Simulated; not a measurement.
The reference is WS2 (space group P6_3/mmc, No. 194; a = 3.154 Å, c = 12.141 Å; layered, stacked along the Cartesian z axis).

Structures relaxed with PBE-D3(BJ), PAW, 420 eV (no spin-orbit coupling).

Base:

Simulated powder pattern, Cu Kα1, λ = 1.54056 Å (kinematic, ideal powder, no thermal factors, no anomalous dispersion; the 8 strongest lines at most, above 2 %, up to 2θ = 90°):

```csv
2θ (°),I/Imax (%),hkl
14.58,100,(002)
32.76,22,(100)
33.60,37,(101)
36.03,18,(102)
39.78,67,(103)
50.23,31,(105)
58.47,16,(110)
60.61,16,(112)
```

One thing is altered: the cell is scaled by 1.0120 in all directions; the atoms relax in the strained cell.

Task: Predict the new powder pattern.

Result: 
Simulated powder pattern, Cu Kα1, λ = 1.54056 Å (kinematic, ideal powder, no thermal factors, no anomalous dispersion; the 8 strongest lines at most, above 2 %, up to 2θ = 90°):

| 2θ (°) | d (Å) | I/Imax (%) | hkl |
|---|---|---|---|
| 14.41 | 6.143 | 100 | (002) |
| 32.36 | 2.764 | 21 | (100) |
| 33.19 | 2.697 | 36 | (101) |
| 35.58 | 2.521 | 18 | (102) |
| 39.29 | 2.291 | 65 | (103) |
| 49.59 | 1.837 | 32 | (105) |
| 57.72 | 1.596 | 16 | (110) |
| 59.82 | 1.545 | 16 | (112) |

The indices refer to the base's conventional cell; one index is shown for lines that coincide.

Stability against distortions was not tested.
